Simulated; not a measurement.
Take HfSi (space group Pnma, No. 62; a = 6.825 Å, b = 3.757 Å, c = 5.203 Å) as the base. Axes: x, y, z lie along a, b, c of the conventional cell.

Method: DFT with PBEsol, PAW potentials and a 420 eV plane-wave cutoff, scalar-relativistic without spin-orbit coupling, earlier PAW set.

Before the change:

The pressure comes out as 0.0 GPa. The shortest interatomic distance comes out as 245.1 pm.

One thing is altered: a pure shear with ε_xy = ε_yx = -0.0227, atoms relaxed at fixed cell.

Q: What happens to the energy relative to the base?

A: The energy grows by 17 meV/atom.

Q: Predict the new pressure.

A: The pressure (mean of the normal stresses, compression positive) goes from zero to 0.5 GPa.

Q: What does the calculation give for the shortest interatomic distance after the change?

A: The shortest interatomic distance falls by 2.3 pm, from 245.1 pm to 242.8 pm.

Without a gap, meshes like the base's 7×12×9 leave anisotropic stresses uncertain by several tenths of a GPa, and small strain energies with them. The cells carry an imposed strain or load. Stability against distortions was not tested. All final runs are without spin polarisation.
